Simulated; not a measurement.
## Worked sum: surface energy of the Ag(100) slab, the mean of its two faces

We look at the surface energy of the Ag(100) slab, the mean of its two faces. Reaction: 7 Ag (fcc) → cell A.

A: a slab of Ag (fcc, Fm-3m) cut along (100), 7 atoms, square cell of 2.93 Å (8.6 Å²), symmetry P4/mmm, 12.4 Å thick under 16 Å of vacuum, in-plane vectors held at the crystal's; planes from bottom to top: Ag × 7; all atoms within 0.5 Å of the crystal's sites, so no reconstruction; spin state with PBE: run without spin.

Setting: static, neutral cells (PAW) whose structures rest at the PBE level. The program runs with its default PAW set. A dispersion term (D3(BJ), or D4 for r2SCAN) was computed beside these levels and is taken off wherever the name lacks it.

Total energies of the cells in eV, at zero smearing width. They compare only within one column; the weights balance every element.

| cell | atoms | weight | PBE |
|---|---|---|---|
| A: Ag(100) slab | 7 | +1 | -53132.98813 |
| Ag (fcc) | 1 | −7 | -7590.55452 |

PBE: (-53132.98813) − 7 × (-7590.55452) = 0.8935 eV; dividing by 2 × 8.602 Å² and converting at 16.022 J/m² per eV/Å² gives 0.83 J/m².
